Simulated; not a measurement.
**A computed series for Li: response to strain**

Start from Li in the bcc (W type) structure (space group Im-3m, No. 229; relaxed with 0.1 eV smearing).

Space group Im-3m (No. 229); a = b = c = 3.4343 Å, α = β = γ = 90.00°

```
atom  site  symmetry       x       y       z
----  ----  --------  ------  ------  ------
Li      2a      m-3m  0.0000  0.0000  0.0000
```
(The calculation used a cell of 1 atom; values per cell refer to that cell.)

Strains are applied to the cell and any free atomic positions relax.

Level of theory: Kohn–Sham DFT with the PBEsol functional, run with PAW and 420 eV plane waves, spin-orbit coupling left out.

Notes on the quantities. energy relative to the base: free energy F.

| variant | energy relative to the base | pressure | volume per atom |
|---|---|---|---|
| base | 0 meV/atom | 0.0 GPa | 20.25 Å³ |
| isotropic strain −3.00 % | +7.6 meV/atom | 1.5 GPa | 18.48 Å³ |
| isotropic strain −2.50 % | +5.2 meV/atom | 1.2 GPa | 18.77 Å³ |
| isotropic strain −2.00 % | +3.3 meV/atom | 0.9 GPa | 19.06 Å³ |
| isotropic strain −1.50 % | +1.8 meV/atom | 0.7 GPa | 19.35 Å³ |
| isotropic strain −1.00 % | +0.8 meV/atom | 0.4 GPa | 19.65 Å³ |
| isotropic strain +0.50 % | +0.2 meV/atom | -0.2 GPa | 20.56 Å³ |
| isotropic strain +2.00 % | +2.9 meV/atom | -0.7 GPa | 21.49 Å³ |
| isotropic strain +2.50 % | +4.5 meV/atom | -0.9 GPa | 21.81 Å³ |
| isotropic strain +3.00 % | +6.5 meV/atom | -1.0 GPa | 22.13 Å³ |

No phonon test of stability was made.
